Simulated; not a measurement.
Time series of an NVE run of NiSi2 (fluorite type), cell Si64Ni32, with the crystal as the starting point [in the run: it stayed crystalline; density 4.65 g/cm³, volume +4 % from the start crystal's]. These are PBE (plane waves, PAW) values and carry that method's errors. Free energies are counted from the first row's. On the run's last frame a denser k-mesh moved the forces by 0.052 eV/Å rms, the static pressure by -0.06 GPa and the free energy by -6 meV/atom, which is about how far such values are converged.

```
t (fs)  F − F0 (eV)  E_kin (eV)  P (GPa)
------  -----------  ----------  -------
0.0           0.000       3.447    -0.10
114.0        -0.190       3.636    -0.08
228.0        -0.269       3.715    -0.13
342.0        -0.443       3.888    -0.20
456.0        -0.379       3.825    -0.12
570.0        -0.014       3.461    -0.03
684.0        -0.150       3.596    -0.14
798.0        -0.469       3.914    -0.17
912.0        -0.185       3.631    -0.16
1026.0        0.115       3.332     0.00
1140.0       -0.365       3.811    -0.15
1254.0       -0.236       3.683    -0.15
1368.0       -0.060       3.507    -0.03
1482.0       -0.504       3.949    -0.17
1596.0       -0.096       3.542    -0.07
1710.0       -0.402       3.847    -0.18
1824.0        0.088       3.359    -0.04
1938.0        0.140       3.306    -0.07
2052.0       -0.509       3.954    -0.18
2166.0       -0.192       3.638    -0.11
2280.0        0.159       3.288    -0.03
2394.0       -0.069       3.515    -0.06
2508.0       -0.081       3.526    -0.10
2622.0       -0.135       3.581    -0.05
2736.0       -0.563       4.007    -0.19
2850.0       -0.397       3.842    -0.15
2964.0       -0.164       3.610    -0.15
3078.0       -0.383       3.829    -0.14
3192.0       -0.073       3.519    -0.15
3306.0       -0.599       4.043    -0.18
3420.0       -0.013       3.459    -0.10
3534.0        0.058       3.388    -0.01
3648.0       -0.742       4.186    -0.26
3762.0       -0.213       3.659    -0.08
3876.0       -0.342       3.787    -0.13
3990.0       -0.322       3.767    -0.09
4104.0       -0.023       3.468    -0.03
4218.0       -0.553       3.999    -0.19
4332.0       -0.303       3.748    -0.11
4446.0        0.326       3.121     0.12
4560.0       -0.552       3.997    -0.22
4674.0       -0.317       3.761    -0.20
4788.0       -0.519       3.963    -0.16
4902.0       -0.376       3.821    -0.14
5016.0       -0.096       3.541    -0.04
5130.0       -0.013       3.458    -0.04
5244.0       -0.557       4.001    -0.17
5358.0       -0.130       3.575    -0.04
5472.0        0.051       3.395     0.03
5586.0       -0.003       3.449    -0.06
5700.0       -0.133       3.578    -0.01
5814.0        0.017       3.428    -0.01
5928.0       -0.464       3.908    -0.09
6042.0       -0.466       3.910    -0.13
6156.0        0.115       3.331     0.05
6270.0       -0.331       3.775    -0.09
6384.0       -0.338       3.782    -0.14
6498.0        0.067       3.378     0.03
6612.0       -0.430       3.874    -0.12
6726.0       -0.307       3.751    -0.10
6840.0       -0.281       3.725    -0.11
6954.0       -0.501       3.945    -0.11
7068.0        0.154       3.292     0.09
7182.0       -0.514       3.958    -0.18
7296.0        0.015       3.430    -0.04
7410.0       -0.175       3.620    -0.07
7524.0       -0.305       3.750    -0.16
7638.0        0.041       3.404     0.05
7752.0       -0.461       3.905    -0.18
7866.0       -0.590       4.033    -0.18
```

Estimate the mean temperature and pressure of the run and judge its energy conservation.

With 3N − 3 = 285 degrees of freedom, T = 2⟨E_kin⟩/((3N − 3)k_B) = 302 K over all steps; mean pressure -0.11 ± 0.01 GPa; F + E_kin drifts by 0.00 meV/atom per ps, negligible against the kinetic energy of 39 meV/atom.
